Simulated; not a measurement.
**Where PBE holds and where it fails for L1₀ (CuAu-type) TiAl**

Programs: an electronic-structure code.

```json
[
 {"property": "equilibrium lattice constant a (Å)", "PBE": "2.823", "LDA": "2.765", "HSE06": "2.801", "reference": "2.826*", "PBE less reference": "-0.11 %"},
 {"property": "lattice parameter c (Å)", "PBE": "4.074", "LDA": "4.002", "HSE06": "4.088", "reference": "4.077*", "PBE less reference": "-0.07 %"},
 {"property": "bulk modulus B0 (GPa)", "PBE": "113", "LDA": "127", "HSE06": "–", "reference": "–", "PBE less reference": "–"},
 {"property": "cohesive energy (eV/atom)", "PBE": "4.76", "LDA": "5.65", "HSE06": "–", "reference": "4.51*", "PBE less reference": "+0.25 eV/atom"},
 {"property": "elastic constant C11 along the primitive cell's a axis (GPa)", "PBE": "194", "LDA": "209", "HSE06": "226", "reference": "–", "PBE less reference": "–"},
 {"property": "elastic constant C33 (GPa)", "PBE": "171", "LDA": "182", "HSE06": "196", "reference": "183", "PBE less reference": "-6.6 %"},
 {"property": "elastic constant C44 (GPa)", "PBE": "112", "LDA": "125", "HSE06": "125", "reference": "109", "PBE less reference": "+2.8 %"},
 {"property": "Voigt–Reuss–Hill bulk modulus (GPa)", "PBE": "114", "LDA": "127", "HSE06": "122", "reference": "–", "PBE less reference": "–"},
 {"property": "Voigt–Reuss–Hill shear modulus (GPa)", "PBE": "69.4", "LDA": "71.0", "HSE06": "84.5", "reference": "–", "PBE less reference": "–"},
 {"property": "enthalpy of formation (eV/atom)", "PBE": "-0.406", "LDA": "-0.423", "HSE06": "-0.451", "reference": "-0.38*", "PBE less reference": "-0.026 eV/atom"}
]
```

It does well for the elastic constant C44 (+2.8 %). In between, or not called against an uncorrected reference: lattice constant a (-0.11 %), lattice parameter c (-0.07 %), cohesive energy (+0.25 eV/atom), elastic constant C33 (-6.6 %), formation enthalpy (-0.026 eV/atom). Where no measured value is used, PBE differs from LDA by -11.0 % in the bulk modulus; from HSE06 by -6.6 % in the Voigt–Reuss–Hill bulk modulus; from HSE06 by -17.9 % in the Voigt–Reuss–Hill shear modulus.

A star marks values at room or unstated temperature without corrections; heat and zero-point motion as a rule enlarge cells and lower moduli and gaps.

Low-temperature values still hold zero-point motion unless their source removed it.

Called good within 5.0 % for the elastic constant C44.

Called well off clearly beyond 10.0 % for the elastic constant C33, 10.0 % for the elastic constant C44, 0.200 eV/atom for the formation enthalpy (bounds picked here from the quality of each reference).

The references are measured values: lattice constant a unstated, lattice parameter c unstated, cohesive energy unstated, elastic constant C33 low temperature, elastic constant C44 low temperature, formation enthalpy unstated.

Unless a row names a cell, each level is at its own relaxed cell.

Caveats: hybrids on metals are sensitive to the k mesh (HSE06); hybrids on metals are sensitive to the k mesh and can open a false gap (HSE06). The program's density-functional and Hartree–Fock values are scalar-relativistic unless marked +SOC, with PAW data made under PBE.

References as tabulated in Zope and Mishin (2003), arXiv:cond-mat/0306298; Qi et al. (2023), arXiv:2305.11825.
